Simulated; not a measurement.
## A computed series for SnTe: response to strain

The parent structure is SnTe in the rock salt structure (space group Fm-3m, No. 225; a = 6.371 Å). Axes: x, y, z lie along the cube axes.

Strains are applied to the cell and any free atomic positions relax; under biaxial strain the out-of-plane vector relaxes too.

Levels (PAW, earlier PAW set): r2SCAN (500 eV, no spin-orbit coupling); HSE06 (420 eV, no spin-orbit coupling); HSE06+SOC (420 eV, noncollinear with spin-orbit coupling).

Band gaps by level, all at the geometries relaxed with r2SCAN:

```tsv
case	r2SCAN	HSE06	HSE06+SOC
base	0.13 eV	0.24 eV	zero
biaxial strain +3.11 %, plane normal [001], relaxed out of plane	0.24 eV	0.38 eV	0.20 eV
biaxial strain +0.19 %, plane normal [110], relaxed out of plane	0.12 eV	0.23 eV	zero
tensor shear ε_xz = +0.39 %	0.08 eV	0.19 eV	zero
```

A biaxial case was relaxed in a doubled cell and then solved in the primitive one. Single points use the geometry relaxed with r2SCAN. HSE06 gaps are upper bounds (no full band path). Differences between runs with and without spin-orbit coupling are approximate. With Te present, leaving out spin-orbit coupling can change the band edges. Stability against distortions was not tested. Gaps under 0.05 eV are given as zero. The zero or small gap of SnTe can change with the level of theory.
